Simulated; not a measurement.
System: Cl vacancy in CaCl2 (Pnnm) (charge state +1). Calculation: PBE, PAW (plane waves to 420 eV).

Settings: 72 host sites, the relaxed PBE lattice, the Γ point alone, smearing 0.01 eV, spin-restricted, no image-charge correction. Energies are static. The charge state is imposed; whether it is stable for some Fermi level was not computed. Forms of the defect that were not tried may lie lower.

Barriers: single points on a 2×2×2 k-point mesh shifted by half a step at the bands' geometries.

The step: a nearby Cl atom hops onto the vacant site. Atoms about the jump, Cartesian Å from the middle of the jump, before and after:

| atom | x0 | y0 | z0 | x1 | y1 | z1 |
|---|---|---|---|---|---|---|
| Cl1 | 1.19 | -1.15 | 0.00 | -1.19 | 1.15 | 0.00 |
| Ca2 | 0.20 | -0.19 | 2.33 | -0.19 | 0.18 | 2.32 |
| Ca3 | 0.19 | -0.18 | -2.32 | -0.20 | 0.19 | -2.33 |
| Cl4 | -1.93 | -1.91 | -2.07 | -1.83 | -2.00 | -2.07 |
| Cl5 | -1.92 | -1.91 | 2.07 | -1.82 | -2.00 | 2.07 |
| Cl6 | 1.83 | 2.00 | 2.07 | 1.93 | 1.91 | 2.07 |
| Cl7 | 1.82 | 2.00 | -2.07 | 1.92 | 1.91 | -2.07 |

### Question
Give the saddle-point geometry and the barrier.

### Answer

| atom | x | y | z |
|---|---|---|---|
| Cl1 | -0.01 | 0.00 | 0.00 |
| Ca2 | -0.01 | 0.01 | 2.52 |
| Ca3 | -0.01 | 0.01 | -2.52 |
| Cl4 | -1.90 | -1.99 | -2.18 |
| Cl5 | -1.90 | -2.00 | 2.18 |
| Cl6 | 1.90 | 2.00 | 2.17 |
| Cl7 | 1.90 | 2.00 | -2.17 |
It lies 0.55 eV above the start and 0.55 eV above the end. The saddle point's order was not checked, and it lies on a symmetry element of the cell, where a band can be held.
